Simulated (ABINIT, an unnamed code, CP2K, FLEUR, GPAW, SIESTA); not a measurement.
Code comparison for Bi (R-3m, 2 atoms in the cell)

Self-consistent single point.

```xyz
2
Lattice="4.1658 -2.2750 0.0000 4.1658 2.2750 0.0000 2.9234 0.0000 3.7394" Properties=species:S:1:pos:R:3 pbc="T T T"
Bi     2.6337     0.0000     0.8750
Bi     8.6214     0.0000     2.8644
```

Shared settings, as the unnamed code writes them: kpoints.mp_grid.grid = 6 6 6; scf.occupations.method = fermi_dirac; scf.occupations.width = 0.1 eV. Potentials and cutoffs stand in the table.

```csv
code,model,pressure (GPa),largest force (eV/Å),cutoff
unnamed code,"PBEsol, default PAW files made with PBE",-0.81,0.004,default
FLEUR,"PBEsol, all-electron FLAPW (FLEUR), scalar-relativistic valence",–,0.018,Kmax 3.8 1/bohr
ABINIT,"PBEsol, norm-conserving pseudopotentials (PseudoDojo nc-sr-04 PBEsol standard)",-0.88,0.009,66 Ry
CP2K,"PBEsol, GPW, DZVP-MOLOPT-SR-GTH basis, GTH-PBE potentials (GTH_POTENTIALS)",0.98,0.111,grid 400 Ry
SIESTA,"GGA PBEsol, numerical atomic orbitals DZP, PseudoDojo PBEsol standard norm-conserving potentials (rewritten from UPF to PSML)",-0.33,0.185,grid 350 Ry
GPAW,"PBEsol, GPAW PAW datasets PBEsol (made by gpaw-setup)",-0.86,0.003,550 eV
```

A dash marks a value that a program does not give, or that is left out as unsure.

On the unnamed code's run: spin-orbit coupling is off.

The spread over the programs that give each value: pressure within 1.86 GPa; largest force within 0.182 eV/Å.

CP2K and SIESTA use small atom-centred bases, whose incompleteness enters pressures, forces and empty levels differently from a plane-wave cutoff. FLEUR treats all electrons, but the usual bases taken here (sphere radii, linearisation, local orbitals, empty states) were not tested for convergence, so the values are no reference for the others. The unnamed code's pressure is given at a fixed set of plane waves, as the other plane-wave codes print theirs. In the pressure, CP2K (by 1.84) lies more than 1 GPa from the median of the plane-wave programs. In the force vectors, CP2K (by 0.108) and SIESTA (by 0.181) lie more than 0.08 eV/Å from the median of the plane-wave programs.

The starting cell has typed, rounded lattice constants, without a prior relaxation at this level.

Left out of this page: Elk (not drawn, or without a comparable value).

Keys are those of the unnamed code.
